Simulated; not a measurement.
Seebeck coefficient (μV/K, mean over directions) of n-type KBr (Fm-3m) against carrier density, PBEsol, rigid bands. Computed gap 4.34 eV; densities at which minority carriers matter at this gap, or further valleys turn the trend, are left out. Conductivity mass 0.38 mₑ (harmonic mean over directions), N_c = 6.0e18 cm⁻³ at 300 K.

| electron density | 300 K | 500 K |
|---|---|---|
| 1e16 cm⁻³ | … | -829 |
| 1e17 cm⁻³ | -564 | -631 |
| 1e18 cm⁻³ | … | -433 |
| 3e18 cm⁻³ | -275 | -340 |
| 1e19 cm⁻³ | -180 | … |
| 3e19 cm⁻³ | -107 | -157 |
| 1e20 cm⁻³ | -53 | -85 |
| 3e20 cm⁻³ | -27 | -44 |
| 1e21 cm⁻³ | -13 | -21 |

Task: Some entries are withheld; supply them.

Result: 
- 1e16 cm⁻³, 300 K: -762
- 1e18 cm⁻³, 300 K: -367
- 1e19 cm⁻³, 500 K: -240

Rigid bands with a gap fixed in temperature, one relaxation time for all states, no polarons or phonon drag, and whether or not such doping can be reached. Spin-orbit coupling is left out.
